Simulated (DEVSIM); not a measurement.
Structure: abrupt CdTe p-n junction, at 300 K.

```csv
layer (left to right),material,thickness (μm),Nd (cm⁻³),Na (cm⁻³),τn (s),τp (s)
1,CdTe,13.0,-,3.2e15,7.7e-9,7.7e-9
2,CdTe,0.300,2.3e17,-,7.7e-9,2.3e-8
```

Left contact: ohmic. Right contact: ohmic. Voltage is applied to the left contact. Recombination: SRH at mid-gap, radiative. Mobility is μmin + (μ − μmin)/(1 + (N/Nref)^α).

This is a model device: material constants are rounded textbook-type values typed into the input, and sizes, dopings and lifetimes were drawn at random. Values at 300 K.

```
parameter        CdTe
-------------  ------
gap (eV)          1.5
affinity (eV)    4.28
permittivity     10.2
Nc (cm⁻³)        8e17
Nv (cm⁻³)      1.8e19
μn (cm²/Vs)      1000
μp (cm²/Vs)        80
μn,min            100
μp,min             10
Nref,n           1e17
Nref,p           1e17
αn                0.6
αp                0.6
B (cm³/s)       1e-10
```

DEVSIM, 1D drift-diffusion, Boltzmann statistics, complete ionisation; no tunnelling, impact ionisation, image-force lowering or self-heating.

Problem. Tabulate band edges, carrier densities and field at 1.1 V on the left contact.

Solution. Energies count from the Fermi level of the right contact; mesh points crowd at the junctions.

```tsv
x (μm)	Ec (eV)	Ev (eV)	n (cm⁻³)	p (cm⁻³)	field (V/cm)
0.000	0.177	-1.323	< 1e2	3.2e15	43
0.02401	0.177	-1.323	1.8e11	3.2e15	43
0.06811	0.177	-1.323	5.1e11	3.2e15	43
0.1600	0.177	-1.323	1.2e12	3.2e15	43
0.4263	0.179	-1.321	3.1e12	3.2e15	43
0.8750	0.181	-1.319	6.2e12	3.2e15	43
1.771	0.184	-1.316	1.2e13	3.2e15	43
4.367	0.195	-1.305	2.8e13	3.2e15	40
8.116	0.209	-1.292	6.2e13	3.3e15	31
10.46	0.215	-1.285	1.0e14	3.3e15	21
11.74	0.217	-1.283	1.3e14	3.3e15	14
12.50	0.218	-1.282	1.6e14	3.3e15	≈ 0
12.76	0.212	-1.288	2.2e14	2.7e15	-910
12.89	0.179	-1.321	7.9e14	7.4e14	-5100
12.97	0.115	-1.385	9.4e15	6.2e13	-13000
13.00	0.067	-1.433	6.0e16	9.6e12	-26000
13.02	0.036	-1.464	2.0e17	2.8e12	-5000
13.05	0.032	-1.468	2.3e17	2.1e12	-64
13.14	0.032	-1.468	2.3e17	1.4e12	≈ 0
13.22	0.032	-1.468	2.3e17	6.7e11	≈ 0
13.27	0.032	-1.468	2.3e17	2.7e11	≈ 0
13.30	0.032	-1.468	2.3e17	< 1e2	≈ 0
```
